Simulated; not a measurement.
**Fluorite CoSi2**

All values below come from r²SCAN (PAW).

Numerical settings: plane-wave cutoff 500 eV, 14×14×14 k mesh, Fermi–Dirac smearing 0.05 eV, no spin polarisation, scalar-relativistic PAW data made under PBE.

Cell (relaxed at this level):

```cif
data_CoSi2
_chemical_formula_sum 'Co1 Si2'
_space_group_name_H-M_alt 'P 1'
_space_group_IT_number 1
_cell_length_a 3.75831
_cell_length_b 3.75831
_cell_length_c 3.75831
_cell_angle_alpha 60.000
_cell_angle_beta 60.000
_cell_angle_gamma 60.000
loop_
_space_group_symop_operation_xyz
  'x, y, z'
loop_
_atom_site_label
_atom_site_type_symbol
_atom_site_fract_x
_atom_site_fract_y
_atom_site_fract_z
_atom_site_occupancy
Co1 Co 0.00000 0.00000 0.00000 1
Si1 Si 0.75000 0.75000 0.75000 1
Si2 Si 0.25000 0.25000 0.25000 1
```

- volume per atom: 12.51 Å³/atom
- lattice parameter a: 5.315 Å

Measured, for comparison: equilibrium volume per atom 12.87 Å³/atom, lattice constant a 5.365 Å (room temperature, no zero-point or thermal correction; as tabulated in Hegde and Bowen (2014), arXiv:1405.1317). Computed (rounded) less measured: equilibrium volume per atom -2.8 %, lattice constant a -0.9 %. A static lattice is as a rule a little smaller and stiffer than an uncorrected measurement, which narrows the difference in the lattice constant a and would widen misses of the other sign.

Computed values are for the static lattice.

Computing time: about 23 core-seconds (a rough figure).

The program is an electronic-structure code.
